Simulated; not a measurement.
Take CaSe in the rock salt structure (space group Fm-3m, No. 225; a = 5.958 Å) as the base. Axes: x, y, z lie along the cube axes.

The values are results of PBE/PAW, no spin-orbit coupling, not measurements.

Base values:

- Band gap = 2.08 eV

Perturbation: biaxial strain +2.50 %, plane normal [111], relaxed out of plane (Cartesian); in-plane vectors clamped, the third vector and the atoms free.

Problem. Estimate the effect on the energy relative to the base, band gap, in-plane stress and out-of-plane strain.

Solution. The energy rises by 9.0 meV/atom; the band gap decreases by 0.09 eV (2.08 eV → 1.99 eV); the mean in-plane stress (compression positive) is -2.1 GPa; the out-of-plane strain is -1.79 %.

Whether these cells are dynamically stable was not tested.
